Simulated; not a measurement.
Starting geometry of a relaxation of a model of amorphous silicon (Si$_{100}$), as a machine-learned potential (CHGNet) and a short ab initio anneal left it, thermal displacements included (the thermostat lags, so the frame can be far hotter than the set 300 K). It is a model cell: composition and starting density were chosen by hand, and all elements were melted together.

```yaml
crystal:
  lattice:
    - [12.79193, 0.00000, 0.00000]
    - [0.00000, 12.79193, 0.00000]
    - [0.00000, 0.00000, 12.79193]
  atoms:
    - { symbol: Si, position: [0.81407, 0.08683, 0.65501] }
    - { symbol: Si, position: [0.31367, 0.18614, 0.36347] }
    - { symbol: Si, position: [0.09182, 0.96281, 0.45821] }
    - { symbol: Si, position: [0.10842, 0.53633, 0.91253] }
    - { symbol: Si, position: [0.27874, 0.00239, 0.29383] }
    - { symbol: Si, position: [0.11917, 0.09415, 0.02379] }
    - { symbol: Si, position: [0.11860, 0.40990, 0.09657] }
    - { symbol: Si, position: [0.26923, 0.46015, 0.62473] }
    - { symbol: Si, position: [0.85296, 0.90158, 0.05593] }
    - { symbol: Si, position: [0.53899, 0.66235, 0.22510] }
    - { symbol: Si, position: [0.26615, 0.46504, 0.19035] }
    - { symbol: Si, position: [0.88741, 0.00604, 0.50946] }
    - { symbol: Si, position: [0.81580, 0.03396, 0.92406] }
    - { symbol: Si, position: [0.35918, 0.68558, 0.88520] }
    - { symbol: Si, position: [0.56309, 0.48511, 0.03806] }
    - { symbol: Si, position: [0.86299, 0.46645, 0.50580] }
    - { symbol: Si, position: [0.40304, 0.28954, 0.78869] }
    - { symbol: Si, position: [0.53505, 0.69516, 0.84101] }
    - { symbol: Si, position: [0.31499, 0.50680, 0.87198] }
    - { symbol: Si, position: [0.33792, 0.86751, 0.40989] }
    - { symbol: Si, position: [0.63571, 0.65733, 0.01492] }
    - { symbol: Si, position: [0.64300, 0.15314, 0.61490] }
    - { symbol: Si, position: [0.38837, 0.44952, 0.47692] }
    - { symbol: Si, position: [0.56951, 0.92799, 0.15393] }
    - { symbol: Si, position: [0.04750, 0.26726, 0.98498] }
    - { symbol: Si, position: [0.26321, 0.81983, 0.01097] }
    - { symbol: Si, position: [0.33227, 0.84914, 0.67001] }
    - { symbol: Si, position: [0.80070, 0.30732, 0.57213] }
    - { symbol: Si, position: [0.61951, 0.44453, 0.87564] }
    - { symbol: Si, position: [0.97450, 0.46147, 0.77465] }
    - { symbol: Si, position: [0.61447, 0.86606, 0.85325] }
    - { symbol: Si, position: [0.10876, 0.35595, 0.40967] }
    - { symbol: Si, position: [0.15723, 0.34793, 0.87117] }
    - { symbol: Si, position: [0.23521, 0.63477, 0.25025] }
    - { symbol: Si, position: [0.01150, 0.08047, 0.17072] }
    - { symbol: Si, position: [0.61216, 0.32794, 0.60311] }
    - { symbol: Si, position: [0.92923, 0.76899, 0.95935] }
    - { symbol: Si, position: [0.55570, 0.37404, 0.43686] }
    - { symbol: Si, position: [0.67244, 0.85158, 0.02792] }
    - { symbol: Si, position: [0.37482, 0.74571, 0.26812] }
    - { symbol: Si, position: [0.31493, 0.31027, 0.95103] }
    - { symbol: Si, position: [0.24652, 0.17510, 0.53790] }
    - { symbol: Si, position: [0.52596, 0.15123, 0.77403] }
    - { symbol: Si, position: [0.12102, 0.10004, 0.33272] }
    - { symbol: Si, position: [0.85867, 0.31333, 0.98185] }
    - { symbol: Si, position: [0.97342, 0.55839, 0.62100] }
    - { symbol: Si, position: [0.26337, 0.98720, 0.56359] }
    - { symbol: Si, position: [0.09163, 0.71707, 0.00103] }
    - { symbol: Si, position: [0.50555, 0.59657, 0.67935] }
    - { symbol: Si, position: [0.45856, 0.26753, 0.05379] }
    - { symbol: Si, position: [0.07875, 0.81279, 0.73666] }
    - { symbol: Si, position: [0.62077, 0.51161, 0.32080] }
    - { symbol: Si, position: [0.15012, 0.98373, 0.72168] }
    - { symbol: Si, position: [0.66707, 0.80872, 0.66635] }
    - { symbol: Si, position: [0.60221, 0.06418, 0.45665] }
    - { symbol: Si, position: [0.49512, 0.78999, 0.58641] }
    - { symbol: Si, position: [0.10556, 0.49776, 0.51784] }
    - { symbol: Si, position: [0.80541, 0.61907, 0.95671] }
    - { symbol: Si, position: [0.77723, 0.93762, 0.76176] }
    - { symbol: Si, position: [0.83106, 0.82406, 0.54005] }
    - { symbol: Si, position: [0.64018, 0.10909, 0.15876] }
    - { symbol: Si, position: [0.93972, 0.77559, 0.27702] }
    - { symbol: Si, position: [0.02368, 0.03762, 0.87089] }
    - { symbol: Si, position: [0.01613, 0.28667, 0.67574] }
    - { symbol: Si, position: [0.41236, 0.64207, 0.51623] }
    - { symbol: Si, position: [0.52604, 0.20656, 0.35662] }
    - { symbol: Si, position: [0.50956, 0.91261, 0.43047] }
    - { symbol: Si, position: [0.77596, 0.53950, 0.78485] }
    - { symbol: Si, position: [0.72875, 0.17890, 0.00035] }
    - { symbol: Si, position: [0.72987, 0.58245, 0.46612] }
    - { symbol: Si, position: [0.84587, 0.25016, 0.36846] }
    - { symbol: Si, position: [0.27106, 0.36861, 0.34291] }
    - { symbol: Si, position: [0.94962, 0.88314, 0.82002] }
    - { symbol: Si, position: [0.38895, 0.44997, 0.05247] }
    - { symbol: Si, position: [0.38796, 0.90851, 0.16312] }
    - { symbol: Si, position: [0.97400, 0.74267, 0.60226] }
    - { symbol: Si, position: [0.17066, 0.65195, 0.42668] }
    - { symbol: Si, position: [0.68078, 0.25954, 0.26050] }
    - { symbol: Si, position: [0.58926, 0.26726, 0.91818] }
    - { symbol: Si, position: [0.47286, 0.98669, 0.84718] }
    - { symbol: Si, position: [0.79011, 0.05249, 0.37177] }
    - { symbol: Si, position: [0.92649, 0.16791, 0.77683] }
    - { symbol: Si, position: [0.99172, 0.50885, 0.17328] }
    - { symbol: Si, position: [0.68030, 0.63392, 0.64128] }
    - { symbol: Si, position: [0.29358, 0.92054, 0.83999] }
    - { symbol: Si, position: [0.51384, 0.42103, 0.72097] }
    - { symbol: Si, position: [0.85242, 0.16974, 0.19086] }
    - { symbol: Si, position: [0.62736, 0.81178, 0.30797] }
    - { symbol: Si, position: [0.25302, 0.69739, 0.58978] }
    - { symbol: Si, position: [0.88335, 0.95851, 0.22025] }
    - { symbol: Si, position: [0.96768, 0.41798, 0.33531] }
    - { symbol: Si, position: [0.83399, 0.33903, 0.80225] }
    - { symbol: Si, position: [0.22225, 0.29235, 0.68096] }
    - { symbol: Si, position: [0.78434, 0.74994, 0.39219] }
    - { symbol: Si, position: [0.67728, 0.42485, 0.17604] }
    - { symbol: Si, position: [0.20657, 0.65263, 0.77108] }
    - { symbol: Si, position: [0.06409, 0.67731, 0.16885] }
    - { symbol: Si, position: [0.83760, 0.47263, 0.07960] }
    - { symbol: Si, position: [0.05564, 0.79149, 0.42022] }
    - { symbol: Si, position: [0.06035, 0.20945, 0.49430] }
```

Calculation: PBE, scalar-relativistic without spin-orbit coupling (plane waves to 420 eV, PAW). Sampling: one k-point at (1/4, 1/4, 1/4); Fermi-Dirac width 0.05 eV; no spin polarisation. One k-point is coarse where levels lie close to the Fermi energy, as here: forces can move by some tenths of an eV/Å on a denser mesh. The cell may change its volume and shape.

Bonds are counted up to Si-Si 2.70 Å.

Problem. What does the relaxation do?

Solution. The energy falls by 155 meV/atom in 37 steps, and the largest force component goes from 2.22 to 0.027 eV/Å. Self-consistency was reached. The volume changes by -2.3 %, to 2044.9 Å³ (the energy change holds a step of up to some meV/atom where a fresh plane-wave basis is taken at the new cell). Stress components of up to 0.0 GPa stay. Mean coordination at one set of cut-offs (metal atoms count anions alone where O, N, F or Cl are present): Si 3.90 to 4.02. A later run seeded with moments kept them.

Problem. How do the atoms move (Å, apart from the cell's own change and a common shift)?

Solution. 
| atom | dx | dy | dz |
|---|---|---|---|
| Si64 | -0.84 | -1.09 | -1.32 |
| Si50 | 0.16 | -1.73 | -0.31 |
| Si73 | -0.81 | -1.13 | 0.01 |
| Si68 | 0.44 | 1.13 | 0.15 |
| Si33 | 0.56 | -0.80 | -0.13 |
| Si29 | 0.50 | -0.84 | 0.10 |
| Si71 | -0.38 | 0.75 | -0.49 |
| Si41 | 0.63 | -0.61 | -0.01 |
| Si14 | -0.48 | 0.72 | -0.13 |
| Si79 | 0.26 | -0.83 | -0.09 |
| Si19 | -0.59 | -0.56 | -0.29 |
| Si87 | 0.02 | -0.29 | 0.76 |
| Si28 | 0.30 | 0.22 | -0.68 |
| Si65 | 0.30 | -0.10 | 0.67 |
| Si61 | 0.71 | -0.02 | -0.09 |
| Si100 | 0.52 | -0.05 | -0.49 |
| Si21 | -0.61 | 0.08 | 0.34 |
| Si30 | -0.28 | 0.58 | 0.26 |
| Si13 | 0.53 | -0.37 | 0.14 |
| Si37 | -0.32 | -0.34 | 0.46 |
| Si86 | 0.58 | -0.17 | 0.19 |
| Si5 | 0.10 | 0.57 | -0.20 |
| Si93 | 0.56 | -0.22 | -0.04 |
| Si74 | -0.10 | -0.14 | -0.57 |
| Si69 | 0.51 | -0.27 | -0.15 |
| Si49 | 0.32 | -0.15 | 0.47 |
| Si20 | -0.01 | 0.53 | -0.25 |
| Si58 | -0.46 | -0.10 | 0.33 |
| Si24 | -0.09 | 0.52 | 0.20 |
| Si2 | 0.50 | 0.23 | -0.10 |
| Si80 | -0.24 | 0.35 | 0.36 |
| Si59 | -0.34 | -0.20 | 0.37 |
| Si36 | 0.53 | -0.06 | -0.11 |
| Si63 | -0.11 | 0.52 | -0.10 |
| Si96 | -0.38 | 0.34 | 0.00 |
| Si9 | -0.45 | -0.18 | 0.16 |
| Si16 | 0.17 | 0.38 | -0.29 |
| Si31 | -0.42 | 0.15 | 0.23 |
| Si18 | -0.36 | 0.10 | 0.33 |
| Si39 | -0.45 | -0.01 | 0.21 |
| Si26 | -0.30 | 0.39 | -0.06 |
| Si78 | -0.31 | 0.13 | -0.35 |
| Si1 | -0.19 | -0.26 | 0.36 |
| Si44 | -0.20 | -0.42 | -0.10 |
| Si7 | 0.02 | 0.33 | -0.33 |
| Si82 | -0.14 | 0.35 | -0.28 |
| Si57 | 0.37 | 0.10 | 0.26 |
| Si90 | 0.04 | -0.40 | 0.19 |
| Si47 | -0.43 | 0.04 | 0.05 |
| Si92 | 0.16 | 0.21 | 0.34 |
| Si45 | 0.31 | -0.09 | 0.24 |
| Si17 | 0.28 | -0.06 | -0.25 |
| Si52 | -0.27 | 0.17 | 0.21 |
| Si40 | -0.15 | 0.31 | -0.13 |
| Si56 | 0.10 | 0.33 | -0.11 |
| Si72 | 0.29 | 0.18 | -0.10 |
| Si25 | 0.28 | 0.06 | 0.18 |
| Si75 | -0.22 | 0.22 | -0.12 |
| Si11 | 0.14 | 0.12 | -0.27 |
| Si53 | -0.14 | 0.03 | 0.30 |
| Si51 | -0.30 | 0.10 | 0.08 |
| Si81 | 0.07 | -0.31 | 0.02 |
| Si43 | 0.02 | -0.23 | -0.21 |
| Si42 | 0.25 | -0.12 | -0.15 |
| Si55 | 0.19 | 0.06 | -0.23 |
| Si77 | 0.24 | 0.00 | 0.18 |
| Si8 | 0.06 | -0.10 | 0.27 |
| Si27 | 0.05 | 0.24 | -0.16 |
| Si95 | -0.24 | 0.17 | 0.00 |
| Si32 | 0.09 | 0.26 | -0.08 |
| Si99 | 0.00 | -0.21 | 0.21 |
| Si12 | 0.19 | 0.07 | 0.20 |
| Si35 | -0.14 | -0.24 | 0.06 |
| Si4 | -0.02 | 0.25 | -0.13 |
| Si54 | 0.09 | 0.11 | -0.23 |
| Si88 | -0.05 | 0.20 | -0.19 |
| Si60 | -0.16 | 0.20 | -0.11 |
| Si10 | -0.13 | 0.18 | 0.16 |
| Si23 | 0.02 | 0.19 | 0.19 |
| Si94 | -0.11 | 0.03 | -0.24 |
| Si89 | 0.17 | 0.07 | 0.19 |
| Si91 | -0.13 | 0.17 | -0.13 |
| Si15 | 0.04 | -0.12 | -0.20 |
| Si38 | -0.07 | 0.07 | 0.21 |
| Si3 | -0.17 | -0.13 | 0.10 |
| Si84 | 0.21 | 0.02 | 0.10 |
| Si62 | 0.08 | -0.09 | 0.19 |
| Si66 | 0.14 | 0.14 | 0.10 |
| Si98 | -0.20 | -0.08 | 0.04 |
| Si70 | -0.06 | 0.19 | -0.09 |
| Si22 | 0.00 | -0.19 | -0.06 |
| Si83 | -0.15 | 0.06 | -0.10 |
| Si97 | 0.00 | -0.05 | 0.14 |
| Si85 | -0.05 | 0.13 | -0.02 |
| Si67 | 0.12 | 0.00 | -0.07 |
| Si76 | -0.09 | 0.05 | -0.05 |
| Si48 | -0.03 | 0.08 | 0.03 |
| Si34 | -0.05 | 0.06 | 0.04 |
| Si46 | 0.06 | 0.07 | 0.00 |
| Si6 | -0.05 | 0.02 | 0.02 |
